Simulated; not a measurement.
Consider this model of amorphous Nb16O40.

```yaml
crystal:
  lattice:
    - [9.42319, 0.00000, 0.00000]
    - [0.00000, 9.42319, 0.00000]
    - [0.00000, 0.00000, 9.42319]
  atoms:
    - { symbol: Nb, position: [0.07855, 0.18537, 0.12302] }
    - { symbol: Nb, position: [0.54109, 0.77581, 0.56760] }
    - { symbol: Nb, position: [0.21010, 0.25990, 0.44647] }
    - { symbol: Nb, position: [0.03976, 0.47074, 0.72982] }
    - { symbol: Nb, position: [0.54019, 0.10084, 0.32747] }
    - { symbol: Nb, position: [0.09488, 0.08020, 0.77801] }
    - { symbol: Nb, position: [0.74380, 0.74544, 0.02159] }
    - { symbol: Nb, position: [0.65225, 0.40052, 0.83986] }
    - { symbol: Nb, position: [0.87132, 0.66798, 0.39572] }
    - { symbol: Nb, position: [0.73396, 0.35492, 0.19316] }
    - { symbol: Nb, position: [0.26072, 0.68625, 0.28370] }
    - { symbol: Nb, position: [0.89346, 0.82188, 0.68813] }
    - { symbol: Nb, position: [0.38717, 0.63687, 0.87497] }
    - { symbol: Nb, position: [0.35560, 0.97413, 0.02683] }
    - { symbol: Nb, position: [0.68416, 0.07454, 0.85023] }
    - { symbol: Nb, position: [0.34444, 0.37773, 0.12056] }
    - { symbol: O, position: [0.94788, 0.62346, 0.60849] }
    - { symbol: O, position: [0.32876, 0.59110, 0.11460] }
    - { symbol: O, position: [0.80800, 0.73029, 0.21383] }
    - { symbol: O, position: [0.08392, 0.16166, 0.32634] }
    - { symbol: O, position: [0.28682, 0.80653, 0.94960] }
    - { symbol: O, position: [0.26476, 0.41750, 0.31139] }
    - { symbol: O, position: [0.16023, 0.35418, 0.04094] }
    - { symbol: O, position: [0.68620, 0.22473, 0.98123] }
    - { symbol: O, position: [0.12708, 0.40625, 0.56302] }
    - { symbol: O, position: [0.52272, 0.31078, 0.20932] }
    - { symbol: O, position: [0.06731, 0.65591, 0.33752] }
    - { symbol: O, position: [0.08091, 0.87813, 0.71714] }
    - { symbol: O, position: [0.39159, 0.69620, 0.42851] }
    - { symbol: O, position: [0.87495, 0.03452, 0.76399] }
    - { symbol: O, position: [0.19319, 0.55770, 0.82026] }
    - { symbol: O, position: [0.71062, 0.49264, 0.04386] }
    - { symbol: O, position: [0.83296, 0.44316, 0.78458] }
    - { symbol: O, position: [0.16001, 0.12853, 0.59482] }
    - { symbol: O, position: [0.43988, 0.42577, 0.94394] }
    - { symbol: O, position: [0.90828, 0.28747, 0.12650] }
    - { symbol: O, position: [0.26310, 0.86504, 0.21416] }
    - { symbol: O, position: [0.75307, 0.93754, 0.00526] }
    - { symbol: O, position: [0.04389, 0.03602, 0.00766] }
    - { symbol: O, position: [0.39604, 0.75457, 0.70918] }
    - { symbol: O, position: [0.39890, 0.19813, 0.44438] }
    - { symbol: O, position: [0.04550, 0.27924, 0.79437] }
    - { symbol: O, position: [0.88054, 0.85123, 0.48449] }
    - { symbol: O, position: [0.51477, 0.98929, 0.16727] }
    - { symbol: O, position: [0.67681, 0.65790, 0.49102] }
    - { symbol: O, position: [0.55299, 0.55173, 0.75107] }
    - { symbol: O, position: [0.55045, 0.71913, 0.98362] }
    - { symbol: O, position: [0.62889, 0.23253, 0.72499] }
    - { symbol: O, position: [0.29888, 0.15537, 0.13795] }
    - { symbol: O, position: [0.80438, 0.46974, 0.33451] }
    - { symbol: O, position: [0.87162, 0.71232, 0.87072] }
    - { symbol: O, position: [0.72073, 0.17036, 0.31997] }
    - { symbol: O, position: [0.54334, 0.94804, 0.46135] }
    - { symbol: O, position: [0.50620, 0.99761, 0.89206] }
    - { symbol: O, position: [0.67962, 0.86486, 0.70238] }
    - { symbol: O, position: [0.26799, 0.08724, 0.86928] }
```

Methods: PBE, scalar-relativistic without spin-orbit coupling; HSE06, scalar-relativistic without spin-orbit coupling. Neutral PBE cell, which sets geometry, pressure and energy: sampling: a 2×2×2 Γ-centred mesh; Fermi-Dirac width 0.02 eV; no spin polarisation. Exact exchange is cut at the faces of this 9 Å cell, which leaves hybrid gaps a finite-size error.

A CHGNet melt-quench gave the starting glass, which DFT then relaxed. O atoms were pushed apart under 1.9 Å during the dynamics, to hinder bonds among them. It is the lowest in DFT energy of 2 quenches. It is a model cell: composition and starting density were chosen by hand, and all elements were melted together. No dispersion term was used. Its density started from a set value of 4.22 and ended at 4.22 g/cm³. Cooling (nominally 84 K/ps over its main leg) ran many orders faster than in experiment, which tends to leave more defects and strain. A cell of this size samples the disorder only roughly. The volume was held where the preparation left it.

Give the pressure, the energy against reference phases and the spacing of the highest filled and lowest empty levels.


```yaml
Pressure on a 2×2×2 Γ-centred mesh: 1.10 GPa
Largest force and stress component on that mesh (the relaxation ran on the zone centre alone): 0.17 eV/Å and 2.1 GPa
Energy relative to Nb2O5 (C2/m) (lowest mix at this level among the phases computed, not always the ambient ones): 0.102 eV/atom
Gap on a 2×2×2 Γ-centred mesh (PBE): 2.74 eV
Gap at the zone centre (PBE): 2.89 eV
Gap at the zone centre (HSE06): 4.27 eV
Distance between the nearest levels spread over more than a fifth of the atoms or a third of the atoms of their main element (six at least) (PBE, zone centre): 2.89 eV
```

At PBE and the zone centre, how localised are the states just below and above the Fermi level (participation number: the atoms over which a state spreads)?

The highest filled state is spread over 12.3 atoms' worth, largest on O21, with weights by element (charge in smoothed Voronoi cells) O 0.95, Nb 0.05. The lowest empty state is spread over 18.9 atoms' worth, largest on Nb9, with weights by element (charge in smoothed Voronoi cells) Nb 0.69, O 0.31.

Bonds are counted up to Nb-Nb 3.12 Å, Nb-O 2.58 Å, O-O 1.58 Å. Two cations that share two anions don't count as bonded, nor two that share one unless they lie closer than Nb-Nb 3.04 Å.
